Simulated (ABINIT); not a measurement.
# Input and output of a self-consistent single point for NbRu (P1, 2 atoms in the cell) (ABINIT)

Level of theory: PBEsol, norm-conserving pseudopotentials (PseudoDojo nc-sr-04 PBEsol standard) (plane waves; ABINIT).

Input:

```
# NbRu, PseudoDojo nc-sr-04 PBEsol standard
pp_dirpath "./"
pseudos "Nb.upf, Ru.upf"
acell 3*1.0
rprim
         5.7702220298    0.0000000000    0.0000000000
         0.0000000000    5.7702220298    0.0000000000
         0.0000000000    0.0000000000    6.4723497714
natom 2
ntypat 2
znucl 41 44
typat 1 2
xcart
         0.0100055650    0.0341827953    6.4544019454
         2.8751054499    2.8509282196    3.2541227116
ecut 1143 eV
ixc -116133
occopt 3
tsmear 0.00367493
nband 21
kptopt 1
ngkpt 8 8 7
nshiftk 1
shiftk 0 0 0
nstep 60
tolvrs 1.0e-10
prtwf 0
prtden 0
```

Output, abridged:

```
 Symmetries : space group P1 (#  1); Bravais aP (primitive triclinic)

 -outvars: echo values of preprocessed input variables --------
            acell      1.0000000000E+00  1.0000000000E+00  1.0000000000E+00 Bohr
             ecut      4.20044789E+01 Hartree
              ixc     -116133
         kptrlatt        8    0    0      0    8    0      0    0    7
          kptrlen      4.53064484E+01
            natom           2
            nband          21
            ngfft          36      36      40
             nkpt         226
            nstep          60
             nsym           1
           ntypat           2
           occopt           3
            rprim      5.7702220298E+00  0.0000000000E+00  0.0000000000E+00
                       0.0000000000E+00  5.7702220298E+00  0.0000000000E+00
                       0.0000000000E+00  0.0000000000E+00  6.4723497714E+00
          spgroup           1
           tolvrs      1.00000000E-10
           tsmear      3.67493000E-03 Hartree
            typat      1  2
             xred      1.7340000001E-03  5.9239999992E-03  9.9722699999E-01
                       4.9826600000E-01  4.9407600000E-01  5.0277300000E-01
            znucl       41.00000   44.00000

== DATASET  1 ==================================================================

 Real(R)+Recip(G) space primitive vectors, cartesian coordinates (Bohr,Bohr^-1):
 R(1)=  5.7702220  0.0000000  0.0000000  G(1)=  0.1733036  0.0000000  0.0000000
 R(2)=  0.0000000  5.7702220  0.0000000  G(2)=  0.0000000  0.1733036  0.0000000
 R(3)=  0.0000000  0.0000000  6.4723498  G(3)=  0.0000000  0.0000000  0.1545034
 Unit cell volume ucvol=  2.1549988E+02 bohr^3
 Angles (23,13,12)=  9.00000000E+01  9.00000000E+01  9.00000000E+01 degrees

 getcut: wavevector=  0.0000  0.0000  0.0000  ngfft=  36  36  40
         ecut(hartree)=     42.004   => boxcut(ratio)=   2.11829

12 -116133 2 -1 1660                          pspcod,pspxc,lmax,lloc,mmax
     nproj     2     2     2

12 -116133 2 -1 1584                          pspcod,pspxc,lmax,lloc,mmax
     nproj     2     2     2

   1.04143131E+03                                ecore*ucvol(ha*bohr**3)

_setup2: Arith. and geom. avg. npw (full set) are    2802.190    2802.176

--- !BeginCycle
solver: {iscf: 7, nstep: 60, nline: 4, wfoptalg: 0, }
tolerances: {tolvrs: 1.00E-10, }
...

     iter   Etot(hartree)      deltaE(h)  residm     vres2
 ETOT  1  -163.17691341780    -1.632E+02 2.961E-01 2.133E+02
 ETOT  2  -163.27430696176    -9.739E-02 4.037E-02 5.790E+01
 ETOT  3  -163.24634155846     2.797E-02 6.854E-03 2.342E+02
 ETOT  4  -163.28938452902    -4.304E-02 4.719E-03 1.491E+00
 ETOT  5  -163.28964686910    -2.623E-04 2.342E-03 4.060E-03
 ETOT  6  -163.28964756381    -6.947E-07 3.464E-03 1.274E-04
 ETOT  7  -163.28964759009    -2.628E-08 9.421E-04 4.191E-06
 ETOT  8  -163.28964759085    -7.640E-10 1.192E-03 3.828E-08
 ETOT  9  -163.28964759086    -6.395E-12 5.668E-04 6.134E-11

 At SCF step    9       vres2   =  6.13E-11 < tolvrs=  1.00E-10 =>converged.

 Cartesian components of stress tensor (hartree/bohr^3)
  sigma(1 1)=  2.48216346E-04  sigma(3 2)=  8.61572265E-07
  sigma(2 2)=  2.50288805E-04  sigma(3 1)=  2.47420745E-07
  sigma(3 3)=  2.28323184E-04  sigma(2 1)= -3.40102534E-07

 ----iterations are completed or convergence reached----

 reduced coordinates (array xred) for    2 atoms
       0.001734000000      0.005923999999      0.997226999987
       0.498266000000      0.494076000001      0.502772999998
 cartesian forces (eV/Angstrom) at end:
    1     -0.03960518965329    -0.13389109241335     0.06930964481166
    2      0.03960518965329     0.13389109241335    -0.06930964481166
 frms,max,avg= 8.9998560E-02 1.3389109E-01  -6.109E-07 -2.159E-06  1.884E-06 e/A
 length scales=  1.000000000000  1.000000000000  1.000000000000 bohr
              =  0.529177208590  0.529177208590  0.529177208590 angstroms
 Fermi (or HOMO) energy (hartree) =   0.58845   Average Vxc (hartree)=  -0.50357
 Eigenvalues (hartree) for nkpt= 226  k points:
 kpt#   1, nband= 21, wtk=  0.00223, kpt=  0.0000  0.0000  0.0000 (reduced coord)
  -2.08368   -1.44184   -0.98209   -0.98002   -0.97997   -0.55968   -0.55348   -0.55348
   0.31862    0.38465    0.39293    0.50727    0.50760    0.54112    0.59853    0.64798
   0.72091    0.72751    0.72805    0.83460    0.94471
      occupation numbers for kpt#   1
   2.00000    2.00000    2.00000    2.00000    2.00000    2.00000    2.00000    2.00000
   2.00000    2.00000    2.00000    2.00000    2.00000    1.99999    0.12074    0.00000
   0.00000    0.00000    0.00000    0.00000    0.00000
 prteigrs : prtvol=0 or 1, do not print more k-points.

--- !EnergyTerms
comment             : Components of total free energy in Hartree
kinetic             :  5.06276387541167E+01
hartree             :  2.35804501548795E+01
xc                  : -2.99427141875068E+01
Ewald energy        : -1.28350989705273E+02
psp_core            :  4.83263064198300E+00
local_psp           : -9.94684907559192E+01
non_local_psp       :  1.54345226633379E+01
internal            : -1.63286952434382E+02
'-kT*entropy'       : -2.69515647751643E-03
total_energy        : -1.63289647590859E+02
total_energy_eV     : -4.44333728095900E+03
band_energy         : -1.00940631958637E+01
...

-Cartesian components of stress tensor (GPa)         [Pressure= -7.1280E+00 GPa]
- sigma(1 1)=  7.30277579E+00  sigma(3 2)=  2.53483269E-02
- sigma(2 2)=  7.36374963E+00  sigma(3 1)=  7.27936840E-03
- sigma(3 3)=  6.71749888E+00  sigma(2 1)= -1.00061603E-02

 Calculation completed.
```

The run converged in 9 iterations.

The starting cell comes from a database of computed structures (which also holds hypothetical and non-ambient phases and stackings), without a prior relaxation at this level. Its atoms were displaced at random from the sites of space group no. 123. Spin polarisation is off. With a pressure of about -7 GPa the cell is away from its equilibrium volume at this level.

Cost on one core of a shared machine: roughly 10 min.
